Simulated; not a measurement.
The reference is CdO in the rock salt structure (space group Fm-3m, No. 225; a = 4.7683 Å). Axes: x, y, z lie along the cube axes.

Method: PBE, scalar-relativistic without spin-orbit coupling, earlier PAW set.

For the base:

```
Item                                Value
-----------------------------  ----------
Pressure                          0.0 GPa
Shortest interatomic distance  4.505 bohr
Band gap                             zero
```

Modification: strain tensor (xx, yy, zz, yz, xz, xy) = (−0.86, −0.53, −0.02, +0.39, −0.26, −1.34) %, atoms relaxed at fixed cell.

**Question.** How does this affect the pressure?

**Answer.** The pressure (mean of the normal stresses, compression positive) goes from zero to 1.9 GPa.

**Question.** Estimate the effect on the shortest interatomic distance.

**Answer.** The shortest interatomic distance falls by 0.038 bohr, from 4.505 bohr to 4.467 bohr.

**Question.** What happens to the energy relative to the base?

**Answer.** The energy goes up by 2.9 meV/atom.

**Question.** Predict the new band gap.

**Answer.** The band gap is still zero.

The mesh was chosen for an insulator and is coarse for the gapless case. Without a gap, meshes like the base's 12×12×12 leave anisotropic stresses uncertain by several tenths of a GPa, and small strain energies with them. No phonon test of stability was made. The final runs are not spin-polarised. A zero or small gap of CdO can be the functional's error rather than a property of the material.
